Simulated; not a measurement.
(Si)5/(GaP)1 zinc blende (110) superlattice on Si, space group Pmm2.

```xyz
12
Lattice="3.8690 0.0000 0.0000 0.0000 5.4673 0.0000 0.0000 0.0000 11.6260" Properties=species:S:1:pos:R:3 pbc="T T T"
Si     0.0000     0.0175    -0.0086
Si     1.9345     1.3753     0.0075
Si     1.9345     2.6943     1.9486
Si     0.0000     4.0603     1.9123
Si     0.0000    -0.0319     3.8673
Si     1.9345     1.3348     3.8673
Si     1.9345     2.6943     5.7861
Si     0.0000     4.0603     5.8223
Si     0.0000     0.0175     7.7433
Si     1.9345     1.3753     7.7272
Ga     1.9345     2.7880     9.6803
P      0.0000     4.2172     9.6803
```

The numbers are results of PBE (plane waves to 420 eV, PAW), not measurements. No spin–orbit coupling; PBE gaps are too small against experiment. Its k-point mesh 6×5×2, Fermi–Dirac width 0.01 eV.

### Question
List the levels next to the gap at Γ of this cell's own (folded) zone, from the top of the valence band (the table ends after a fixed count of bands, which can cut a degenerate set).

### Answer
| band | E − E_v (eV) |
|---|---|
| v4 | -0.626 |
| v3 | -0.069 |
| v2 | -0.058 |
| v1 | 0.000 |
| c1 | 0.669 |
| c2 | 0.795 |
| c3 | 1.515 |
| c4 | 1.713 |
